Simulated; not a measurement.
Effect of Ti vacancy on TiC

The parent structure is an 8-atom supercell of TiC in the rock salt structure (space group Fm-3m, No. 225; a = 4.329 Å) at its relaxed geometry.

Now apply this change: a neutral Ti vacancy, atoms relaxed at fixed cell, starting from a slightly rattled geometry.

The values are results of r2SCAN (plane waves to 500 eV, PAW, no spin-orbit coupling), earlier PAW set, not measurements. k-mesh 8×8×8 (Γ-centred); smearing 0.05 eV (Fermi–Dirac).

The pressure goes from zero to -5.5 GPa and the largest displacement of a host atom from its site in the perfect cell amounts to 0.01 Å, which is a leftover of the rattled start. In this 8-atom cell, symmetry cancels the forces on all atoms at their ideal sites, and the rattled atoms fall back towards them, so the small displacement says nothing about relaxation around an isolated vacancy. The mean distance from the defect site to its nearest host atoms is still 2.16 Å.

In so small a cell the defect repeats every few ångströms: this is an ordered compound, not a dilute defect. The final runs are not spin-polarised. The defect cell is not spin-polarised.

The program is a code for electronic structure.
